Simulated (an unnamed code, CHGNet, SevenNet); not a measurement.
# YGe (Cmcm, No. 63, 4 atoms in the cell; start mp-9971): properties by level of theory

```json
[
 {"level (code)": "CHGNet 0.3.0", "equilibrium volume per atom (Å³/atom)": "…", "enthalpy of formation (eV/atom)": "-0.964"},
 {"level (code)": "SevenNet-0", "equilibrium volume per atom (Å³/atom)": "…", "enthalpy of formation (eV/atom)": "-0.920"},
 {"level (code)": "SevenNet-l3i5", "equilibrium volume per atom (Å³/atom)": "…", "enthalpy of formation (eV/atom)": "-0.909"},
 {"level (code)": "LDA (unnamed code)", "equilibrium volume per atom (Å³/atom)": "…", "enthalpy of formation (eV/atom)": "…"},
 {"level (code)": "PBE-D4 (unnamed code)", "equilibrium volume per atom (Å³/atom)": "…", "enthalpy of formation (eV/atom)": "…"}
]
```

### Question
Fill in the missing entries.

### Answer

- CHGNet 0.3.0, equilibrium volume per atom (Å³/atom): 23.19
- SevenNet-0, equilibrium volume per atom (Å³/atom): 23.06
- SevenNet-l3i5, equilibrium volume per atom (Å³/atom): 22.99
- LDA (unnamed code), equilibrium volume per atom (Å³/atom): 21.41
- LDA (unnamed code), enthalpy of formation (eV/atom): -0.999
- PBE-D4 (unnamed code), equilibrium volume per atom (Å³/atom): 22.29
- PBE-D4 (unnamed code), enthalpy of formation (eV/atom): -0.948

Caveats: the relaxation could not lower the start's symmetry, so the cell can be a saddle point above a distorted one (CHGNet 0.3.0, SevenNet-0, SevenNet-l3i5, LDA, PBE-D4). The unnamed code's density-functional and Hartree–Fock values are scalar-relativistic unless marked +SOC, with PAW data made under PBE.

Static lattice: no zero-point or thermal effects.

A start named mp-… is a Materials Project structure, which need not be a measured phase.
